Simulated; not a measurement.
# The 1x1 (0001) surface of hexagonal WC (cut with top plane W)

Host crystal: hexagonal WC, a metal or without a clear band gap (PBE).

Level of theory: PBE (plane waves to 420 eV, PAW).

Slab: 14 atoms, 8.4 Å thick at the start (thin: gaps and levels are the slab's own); k 6x12x1, smearing 0.1 eV, dipole-corrected; 6 atoms held, the rest relaxed; start symmetry kept, larger cells not searched; no spin, no spin-orbit, no U.

```
Property                                               Value
-----------------------------  -----------------------------
work function of the top face                        4.90 eV
energy released by relaxation                       0.000 eV
cost                           around 3 core-minutes (rough)
```
